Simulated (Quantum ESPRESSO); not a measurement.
Output of a Quantum ESPRESSO run (abridged):

```
     G-vector sticks info
     --------------------
     sticks:   dense  smooth     PW     G-vecs:    dense   smooth      PW
     Sum        4591    2287    649               173883    61559    9225

     bravais-lattice index     =            4
     lattice parameter (alat)  =      14.4280  a.u.
     unit-cell volume          =    1800.1120 (a.u.)^3
     number of atoms/cell      =           18
     number of atomic types    =            3
     number of electrons       =       160.00
     number of Kohn-Sham states=           96
     kinetic-energy cutoff     =      40.0000  Ry
     charge density cutoff     =     320.0000  Ry
     scf convergence threshold =      1.0E-11
     mixing beta               =       0.7000
     number of iterations used =            8  plain     mixing
     Exchange-correlation=  SLA  PZ   NOGX NOGC
                           (   1   1   0   0   0   0   0)

     crystal axes: (cart. coord. in units of alat)
               a(1) = (   1.000000   0.000000   0.000000 )
               a(2) = (  -0.500000   0.866025   0.000000 )
               a(3) = (   0.000000   0.000000   0.692073 )

     reciprocal axes: (cart. coord. in units 2 pi/alat)
               b(1) = (  1.000000  0.577350 -0.000000 )
               b(2) = (  0.000000  1.154701  0.000000 )
               b(3) = (  0.000000 -0.000000  1.444935 )

     ./nb_lda_v1.uspp.F.UPF
     Pseudo is Ultrasoft + core correction, Zval = 13.0
     Using radial grid of  887 points,  6 beta functions with:
     Q(r) pseudized with  6 coefficients,  rinner =    1.000   1.000   1.000
                                                       1.000   1.000

     ./si_lda_v1.uspp.F.UPF
     Pseudo is Ultrasoft + core correction, Zval =  4.0
     Using radial grid of  899 points,  6 beta functions with:
     Q(r) pseudized with  8 coefficients,  rinner =    0.900   0.900   0.900
                                                       0.900   0.900

   [... lines left out ...]
        11        Si     tau(  11) = (   0.4018200   0.0000000   0.5190545  )
        12        Si     tau(  12) = (   0.5981800   0.0000000   0.1730182  )
        13        Si     tau(  13) = (   0.2009100   0.3479863   0.1730182  )
        14        Si     tau(  14) = (   0.2990900   0.5180391   0.5190545  )
        15        Si     tau(  15) = (  -0.2009100   0.3479863   0.5190545  )
        16        Si     tau(  16) = (  -0.2990900   0.5180391   0.1730182  )
        17        B      tau(  17) = (   0.0000000   0.0000000   0.0000000  )
        18        B      tau(  18) = (   0.0000000   0.0000000   0.3460363  )

     number of k points=    20  Fermi-Dirac smearing, width (Ry)=  0.0100
                       cart. coord. in units 2pi/alat
        k(    1) = (   0.0000000   0.0000000   0.0000000), wk =   0.0114286
        k(    2) = (   0.0000000   0.0000000   0.2064193), wk =   0.0228571
        k(    3) = (   0.0000000   0.0000000   0.4128386), wk =   0.0228571
   [... 17 lines left out ...]

     Dense  grid:   173883 G-vectors     FFT dimensions: (  90,  90,  60)

     Smooth grid:    61559 G-vectors     FFT dimensions: (  60,  60,  48)

     Initial potential from superposition of free atoms

     starting charge     159.9743, renormalised to     160.0000
     Self-consistent Calculation

     iteration #  1     ecut=    40.00 Ry     beta= 0.70
     Davidson diagonalization with overlap
     ethr =  1.00E-02,  avg # of iterations =  2.0

     total energy              =   -1250.71613275 Ry
     estimated scf accuracy    <       3.50194445 Ry

     iteration #  2     ecut=    40.00 Ry     beta= 0.70
     Davidson diagonalization with overlap
     ethr =  2.19E-03,  avg # of iterations =  4.8

     total energy              =   -1250.98026976 Ry
     estimated scf accuracy    <       7.39349250 Ry

     iteration #  3     ecut=    40.00 Ry     beta= 0.70
     Davidson diagonalization with overlap
     ethr =  2.19E-03,  avg # of iterations =  4.5

     total energy              =   -1251.67734189 Ry
     estimated scf accuracy    <       6.55670510 Ry

   [... 10 blocks of this kind left out ...]

     iteration # 14     ecut=    40.00 Ry     beta= 0.70
     Davidson diagonalization with overlap
     ethr =  3.79E-13,  avg # of iterations =  2.9

     total energy              =   -1252.47275818 Ry
     estimated scf accuracy    <          7.0E-11 Ry

     iteration # 15     ecut=    40.00 Ry     beta= 0.70
     Davidson diagonalization with overlap
     ethr =  1.00E-13,  avg # of iterations =  3.9
     End of self-consistent calculation

          k = 0.0000 0.0000 0.0000 (  7755 PWs)   bands (ev):

   -38.6315 -38.5944 -38.5944 -38.5753 -38.5698 -38.5698 -38.4636 -38.4573
   -38.2123 -38.2117 -15.4831 -15.4786 -14.9758 -14.9656 -14.9426 -14.9426
   -14.8622 -14.8622 -14.8299 -14.8293 -14.8293 -14.7926 -14.7926 -14.7603
   -14.7111 -14.7111 -14.6857 -14.6857 -14.6018 -14.5789 -14.5155 -14.5155
   -14.5154 -14.5154 -14.4059 -14.4059 -14.3952 -14.3952 -13.6785 -13.6777
     5.4542   7.4220   7.4220   8.4071   8.4071   8.6779   8.8007   9.8376
    10.6228  11.0302  11.0302  11.3131  11.7721  11.7721  11.7963  12.2720
    12.2789  12.2789  12.8121  12.8121  13.3233  13.3233  13.3289  13.3289
    13.4115  13.7052  13.7052  13.7299  14.0498  14.0498  14.1586  14.3159
    14.3159  14.3919  14.8504  14.8504  14.9847  15.3696  16.0317  16.0317
    16.6484  17.4500  17.4500  17.5289  17.5289  17.7752  17.7752  17.9858
    17.9858  18.7598  18.8445  18.9268  18.9268  18.9921  19.0298  19.0298

          k = 0.0000 0.0000 0.2064 (  7700 PWs)   bands (ev):

   -38.6284 -38.5932 -38.5932 -38.5779 -38.5710 -38.5710 -38.4514 -38.4458
   -38.2249 -38.2246 -15.4045 -15.3990 -14.9664 -14.9646 -14.9646 -14.9646
   -14.8545 -14.8545 -14.8251 -14.8251 -14.8235 -14.7895 -14.7895 -14.7545
   -14.7076 -14.7076 -14.6638 -14.6638 -14.6076 -14.5949 -14.5144 -14.5144
   -14.5141 -14.5141 -14.4154 -14.4154 -14.4073 -14.4073 -13.7745 -13.7743
     5.5772   7.4856   7.4856   8.4204   8.4204   8.5212   8.7004   9.6971
    10.7799  10.8795  10.8795  11.4493  11.8014  11.8014  12.0939  12.3821
    12.4588  12.4588  12.8308  12.8308  13.1947  13.1947  13.3502  13.3502
    13.5108  13.5956  13.7789  13.7789  14.0153  14.0153  14.2216  14.2216
    14.3387  14.5019  14.9389  14.9389  14.9943  15.1251  16.0756  16.0756
    16.8704  17.2353  17.2353  17.3530  17.3530  17.8110  17.8110  18.0423
    18.0423  18.4403  18.6174  18.6174  18.7291  18.9765  18.9765  19.0980

   [... 18 blocks of this kind left out ...]

     the Fermi energy is    16.2782 ev

!    total energy              =   -1252.47275818 Ry
   [... lines left out ...]
     atom    6 type  1   force =    -0.00609283    0.00000000   -0.00000000
     atom    7 type  1   force =     0.00304641    0.00527654   -0.00000000
     atom    8 type  1   force =    -0.00304641   -0.00527654   -0.00000000
     atom    9 type  1   force =    -0.00304641    0.00527654    0.00000000
     atom   10 type  1   force =     0.00304641   -0.00527654    0.00000000
     atom   11 type  2   force =    -0.00186814    0.00000000   -0.00000000
     atom   12 type  2   force =     0.00186814    0.00000000   -0.00000000
     atom   13 type  2   force =    -0.00093407   -0.00161786    0.00000000
     atom   14 type  2   force =     0.00093407    0.00161786    0.00000000
     atom   15 type  2   force =     0.00093407   -0.00161786    0.00000000
     atom   16 type  2   force =    -0.00093407    0.00161786    0.00000000
     atom   17 type  3   force =    -0.00000000   -0.00000000    0.00000000
     atom   18 type  3   force =     0.00000000    0.00000000    0.00000000

     Total force =     0.015610     Total SCF correction =     0.000003

          total   stress  (Ry/bohr**3)                   (kbar)     P=      -77.19
  -0.00050920   0.00000000   0.00000000          -74.91        0.00        0.00
   0.00000000  -0.00050920   0.00000000            0.00      -74.91        0.00
   0.00000000   0.00000000  -0.00055573            0.00        0.00      -81.75

   JOB DONE.
```

Problem. Write an input that gives this output.

Solution. Other spellings and defaults could give the same log, and not every line can be read from it. The input that was run (DFT, LDA (PZ), plane waves, GBRV 1.5 ultrasoft (LDA) pseudopotentials):

```fortran
&control
 calculation = 'scf',
 prefix = 'nb5si3b',
 outdir = './tmp/',
 pseudo_dir = './',
 tprnfor = .true.,
 tstress = .true.,
/
&system
 ibrav = 4,
 celldm(1) = 14.4279870985,
 celldm(3) = 0.692072602267,
 nat = 18,
 ntyp = 3,
 ecutwfc = 40,
 ecutrho = 320,
 occupations = 'smearing',
 smearing = 'fermi-dirac',
 degauss = 0.0099958,
/
&electrons
 conv_thr = 1.0e-11,
/
ATOMIC_SPECIES
Nb    92.9064  nb_lda_v1.uspp.F.UPF
Si    28.0850  si_lda_v1.uspp.F.UPF
B     10.8100  b_lda_v1.4.uspp.F.UPF
ATOMIC_POSITIONS crystal
Nb    0.3333333333    0.6666666667    0.0000000000
Nb    0.6666666667    0.3333333333    0.0000000000
Nb    0.6666666667    0.3333333333    0.5000000000
Nb    0.3333333333    0.6666666667    0.5000000000
Nb    0.7526900000    0.0000000000    0.7500000000
Nb    0.2473100000    0.0000000000    0.2500000000
Nb    0.7526900000    0.7526900000    0.2500000000
Nb    0.2473100000    0.2473100000    0.7500000000
Nb    0.0000000000    0.7526900000    0.7500000000
Nb    0.0000000000    0.2473100000    0.2500000000
Si    0.4018200000    0.0000000000    0.7500000000
Si    0.5981800000    0.0000000000    0.2500000000
Si    0.4018200000    0.4018200000    0.2500000000
Si    0.5981800000    0.5981800000    0.7500000000
Si    0.0000000000    0.4018200000    0.7500000000
Si    0.0000000000    0.5981800000    0.2500000000
B     0.0000000000    0.0000000000    0.0000000000
B     0.0000000000    0.0000000000    0.5000000000
K_POINTS automatic
5 5 7  0 0 0
```

The starting cell comes from a database of computed structures (which also holds hypothetical and non-ambient phases and stackings), without a prior relaxation at this level. Its lattice was rescaled by a random factor within 2.5 % of one. Spin polarisation is off. With a pressure of about -8 GPa the cell is away from its equilibrium volume at this level.
